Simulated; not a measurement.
ZnO in the wurtzite type, held in plane at the (10-10) lattices named and relaxed along the normal. Left out are strains over 5 % and unequal in-plane strains.

Levels used, each named beside its values: PBE (plane waves to 420 eV, PAW); r2SCAN (plane waves to 500 eV, PAW); PBE with spin-orbit coupling (plane waves to 420 eV, PAW); HSE06 (plane waves to 420 eV, PAW); HSE06 with spin-orbit coupling (plane waves to 420 eV, PAW). Geometries and values that name no level are of the first. Values not marked SOC have no spin–orbit coupling; PBE gaps are too small against experiment. HSE06 ran on meshes of its own (6×4×4, 5×3×3); its edges and gaps are taken over the mesh and over extra points off it, mostly where PBE has its edges.

```
in-plane lattice of  in-plane strain (%)  strain along the normal (%)
-------------------  -------------------  ---------------------------
ZnO -3 %                          -3.000                         3.25
ZnO -2 %                          -2.000                         2.15
ZnO -1 %                          -1.000                         1.07
ZnO +1 %                           1.000                     withheld
ZnO +2 %                           2.000                        -2.07
```

**Question.** Fit y = a + b x to the rows shown by least squares, with x the second column and y the third, and predict the withheld row.

**Answer.** The fit gives a = 0.039 and b = -1.06, with a root-mean-square miss of 0.022 on the rows shown. At x = 1.000 it predicts -1.02; the run gives -1.05, a miss of +0.03.
